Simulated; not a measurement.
**Pressure series in SrTiO3**

Start from SrTiO3 in the cubic perovskite structure (space group Pm-3m, No. 221).

```xyz
5
Lattice="3.9070 0.0000 0.0000 0.0000 3.9070 0.0000 0.0000 0.0000 3.9070" Properties=species:S:1:pos:R:3 pbc="T T T"
Sr     0.0000     0.0000     0.0000
Ti     1.9535     1.9535     1.9535
O      0.0000     1.9535     1.9535
O      1.9535     1.9535     0.0000
O      1.9535     0.0000     1.9535
```

Cell and atoms are relaxed at each pressure.

The values are results of r2SCAN, no spin-orbit coupling, not measurements.

```json
[
 {"change": "base", "lattice parameter a": "3.907 Å", "smallest direct gap": "2.63 eV", "band gap": "2.26 eV"},
 {"change": "pressure −2 GPa", "lattice parameter a": "3.921 Å", "smallest direct gap": "?", "band gap": "2.24 eV"},
 {"change": "pressure −1 GPa", "lattice parameter a": "3.914 Å", "smallest direct gap": "2.62 eV", "band gap": "2.25 eV"},
 {"change": "pressure 0.3 GPa", "lattice parameter a": "3.905 Å", "smallest direct gap": "2.63 eV", "band gap": "2.26 eV"},
 {"change": "pressure 0.7 GPa", "lattice parameter a": "3.902 Å", "smallest direct gap": "2.63 eV", "band gap": "2.27 eV"},
 {"change": "pressure 1.5 GPa", "lattice parameter a": "3.897 Å", "smallest direct gap": "2.64 eV", "band gap": "2.28 eV"},
 {"change": "pressure 3 GPa", "lattice parameter a": "3.887 Å", "smallest direct gap": "2.65 eV", "band gap": "2.30 eV"},
 {"change": "pressure 5 GPa", "lattice parameter a": "3.874 Å", "smallest direct gap": "?", "band gap": "2.32 eV"},
 {"change": "pressure 7.5 GPa", "lattice parameter a": "3.860 Å", "smallest direct gap": "2.69 eV", "band gap": "2.34 eV"},
 {"change": "pressure 10 GPa", "lattice parameter a": "3.845 Å", "smallest direct gap": "2.70 eV", "band gap": "2.37 eV"}
]
```

Some entries are withheld; estimate them.


- pressure −2 GPa, smallest direct gap: 2.61 eV
- pressure 5 GPa, smallest direct gap: 2.67 eV

Load acts through the strain it causes; cell and atoms are relaxed under it. No phonon test of stability was made. No other phases were tried under pressure. The final runs are not spin-polarised. Many cubic perovskites are stable only at high temperature; tilts and polar distortions were not tested.
